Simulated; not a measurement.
Worked example: zone-centre phonon calculation of TiAl (Pm-3m, 2 atoms in the cell).

Method of the run: LDA (PW92), default PAW files made with PBE (plane waves).

```yaml
crystal:
  lattice:
    - [3.16316, 0.00000, 0.00000]
    - [0.00000, 3.16316, 0.00000]
    - [0.00000, 0.00000, 3.16316]
  atoms:
    - { symbol: Ti, position: [0.00000, 0.00000, 0.00000] }
    - { symbol: Al, position: [0.50000, 0.50000, 0.50000] }
```

Reference input (self-consistent single point, DFT, LDA (PW92), plane waves, default PAW files made with PBE): basis.ecutwfc = 420 eV; kpoints.mp_grid.grid = 10 10 10; hamiltonian.xc = lda; hamiltonian.pseudopotentials = {kind: paw} (the program's default PAW files); scf.occupations.method = gaussian; scf.occupations.width = 0.1 eV. This run's input differs from it in these lines:

Input:
```diff
@@ -11,3 +11,3 @@
 kpoints:
-  mp_grid: { grid: [10, 10, 10] }
+  mp_grid: { grid: [7, 7, 7] }
 hamiltonian:
@@ -17,6 +17,4 @@
   occupations: { method: gaussian, width: 0.1 }
-output:
-  forces: true
-  eigenvalues: true
-  stress: true
+phonons:
+  method: dfpt
```

Log, with long lists cut:

```
SCF iter   1: F=—  HF=-2963.744952 eV  |F-HF|=—  |Δ(HF+E_count)|=         —  Δρ=8.11e-3  dr2=3.17e-2  ethr=1.77e-3  ⟨swp⟩=5.0  Hψ=2448  notcnv=0
all-band conjugate gradients solve this SCF's bands
preconditioner: auto → none
SCF iter   2: F=—  HF=-2963.738330 eV  |F-HF|=—  |Δ(HF+E_count)|=   6.62e-3  Δρ=3.16e-3  dr2=4.21e-3  ethr=2.12e-4  ⟨swp⟩=1.0  Hψ=800  notcnv=0
SCF iter   3: F=—  HF=-2963.737376 eV  |F-HF|=—  |Δ(HF+E_count)|=   9.54e-4  Δρ=3.12e-4  dr2=2.27e-5  ethr=2.81e-5  ⟨swp⟩=1.9  Hψ=532  notcnv=0
SCF iter   4: F=—  HF=-2963.737382 eV  |F-HF|=—  |Δ(HF+E_count)|=   5.65e-6  Δρ=5.90e-5  dr2=6.58e-7  ethr=1.51e-7  ⟨swp⟩=2.0  Hψ=610  notcnv=0
SCF iter   5: F=—  HF=-2963.737380 eV  |F-HF|=—  |Δ(HF+E_count)|=   1.42e-6  Δρ=3.78e-6  dr2=4.58e-9  ethr=4.39e-9  ⟨swp⟩=2.2  Hψ=596  notcnv=0
SCF iter   6: F=—  HF=-2963.737380 eV  |F-HF|=—  |Δ(HF+E_count)|=  7.42e-10  Δρ=5.43e-7  dr2=4.26e-11  ethr=3.05e-11  ⟨swp⟩=2.0  Hψ=592  notcnv=0
SCF iter   7: F=-2963.737380 eV  HF=-2963.737380 eV  |F-HF|=4.55e-13  |Δ(HF+E_count)|=  2.14e-11  Δρ=4.68e-8  dr2=4.61e-13  ethr=1.00e-12  ⟨swp⟩=4.9  Hψ=1723  notcnv=0
SCF 1 converged in 7 iterations: F = -2963.737380 eV  dr2 = 4.61e-13
DFPT response loops at Γ: preconditioner auto → Kerker (q_TF=auto, 2.409 Å⁻¹) (partly filled bands, converged f_vac=0.000) …
Free energy (F): -2963.737380 eV
Internal energy: -2963.733665 eV  (E = F + TS)
E sigma→0 (E₀):  -2963.735523 eV
Entropy (-TS):   -0.003715 eV (-1.858 meV/atom)
Fermi energy:    11.393729 eV
--- Phonons (Γ-DFPT): 2 representative perturbations + reference, on 40 of 343 k-points (Σ response iterations 6) ---
  k mesh reduced under 8 symmetry operations, with k and −k counted as one. Each operation leaves every solved perturbation unchanged …
  ASR residual: 1.799e-5 → 0.000e0 eV/Å²; symmetrization residual: 1.933e-6 eV/Å²
  ASR residual per site (eV/Å²): 1.80e-5 9.48e-6
  Γ frequencies (cm⁻¹): 0.00 0.00 0.00 308.81 308.81 308.81
  non-analytic LO–TO correction: not included (Born effective charges unavailable; polar crystals: no LO–TO splitting at Γ)
```

The run converged in 7 iterations. 

Summary of the result:
- Free energy E − TS (on the zero of these files) = -2963.7374 eV
- Fermi level (on the code's own zero) = 11.39 eV
- Zone-centre frequencies (cm⁻¹; negative means imaginary) = 0, 0, 0, 309, 309, 309

The starting cell comes from a database of computed structures (which also holds hypothetical and non-ambient phases and stackings), without a prior relaxation at this level. Its lattice was rescaled by up to half a per cent. Spin polarisation is off. This is the cubic CsCl-type (B2) cell, not the tetragonal L1₀ phase that TiAl takes at ambient conditions. The 7 × 7 × 7 mesh is coarse for this metal: the reference input's 10 × 10 × 10 mesh gives a free energy of -2963.7284 eV. The optical frequency belongs to the coarse mesh and may shift on a denser one.
